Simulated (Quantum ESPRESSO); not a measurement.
Density of states of SiTe2 (P1, 3 atoms in the cell).

```
SiTe2
1.0
    3.80047     0.00000     0.00000
   -1.90023     3.29130     0.00000
    0.00000     0.00000     7.07909
Si Te
1 2
Cartesian
  0.03719   0.02171   0.00340
 -0.05801   2.20800   5.44643
  1.92106   1.06160   1.62927
```

Computed with PBEsol, GBRV 1.5 ultrasoft (PBESOL) pseudopotentials (plane waves; Quantum ESPRESSO 7.5).

SCF settings: ecutwfc = 40 Ry; ecutrho = 200 Ry; occupations = smearing; smearing = marzari-vanderbilt; degauss = 0.0036749 Ry; potentials = {Si: si_pbesol_v1.uspp.F.UPF, Te: te_pbesol_v1.uspp.F.UPF}; K_POINTS = automatic 8 8 4 0 0 0; conv_thr = 1e-11 Ry. Keys of the DOS step: nscf.calculation = nscf; nscf.occupations = tetrahedra_opt; nscf.nbnd = 15; nscf.startingwfc = random; nscf.diago_thr_init = 1e-06; nscf.diagonalization = cg; nscf.K_POINTS = automatic 16 16 8 0 0 0; dos.x.fildos = dos.dat; dos.x.Emin = -15 eV; dos.x.Emax = 30 eV; dos.x.DeltaE = 0.1 eV.

The starting cell comes from a database of computed structures (which also holds hypothetical and non-ambient phases and stackings), without a prior relaxation at this level. Its atoms were displaced at random from the sites of space group no. 164. Spin-orbit coupling is off. The run gives no clean gap (levels at the Fermi energy touch, overlap or are partly filled at this smearing), which alone does not show that the compound is a metal.

Total DOS (both spins), as means of the tabulated values in each energy bin; the zero is the program's Fermi level or highest filled level, and the curve is cut to this window:

```json
[
 {"E (eV)": "-7.80", "states/eV/cell": "0.99"},
 {"E (eV)": "-7.40", "states/eV/cell": "1.02"},
 {"E (eV)": "-7.00", "states/eV/cell": "0.67"},
 {"E (eV)": "-6.60", "states/eV/cell": "0.63"},
 {"E (eV)": "-6.20", "states/eV/cell": "1.09"},
 {"E (eV)": "-5.80", "states/eV/cell": "0.50"},
 {"E (eV)": "-5.40", "states/eV/cell": "0.24"},
 {"E (eV)": "-5.00", "states/eV/cell": "1.52"},
 {"E (eV)": "-4.60", "states/eV/cell": "1.26"},
 {"E (eV)": "-4.20", "states/eV/cell": "1.11"},
 {"E (eV)": "-3.80", "states/eV/cell": "1.58"},
 {"E (eV)": "-3.40", "states/eV/cell": "2.06"},
 {"E (eV)": "-3.00", "states/eV/cell": "2.23"},
 {"E (eV)": "-2.60", "states/eV/cell": "1.88"},
 {"E (eV)": "-2.20", "states/eV/cell": "1.45"},
 {"E (eV)": "-1.80", "states/eV/cell": "2.01"},
 {"E (eV)": "-1.40", "states/eV/cell": "2.70"},
 {"E (eV)": "-1.00", "states/eV/cell": "2.82"},
 {"E (eV)": "-0.60", "states/eV/cell": "2.36"},
 {"E (eV)": "-0.20", "states/eV/cell": "1.48"},
 {"E (eV)": "0.20", "states/eV/cell": "1.20"},
 {"E (eV)": "0.60", "states/eV/cell": "1.16"},
 {"E (eV)": "1.00", "states/eV/cell": "1.10"},
 {"E (eV)": "1.40", "states/eV/cell": "0.78"},
 {"E (eV)": "1.80", "states/eV/cell": "0.73"},
 {"E (eV)": "2.20", "states/eV/cell": "0.17"},
 {"E (eV)": "2.60", "states/eV/cell": "0.09"}
]
```

Around zero the curve holds about 1.5 states/eV/cell.
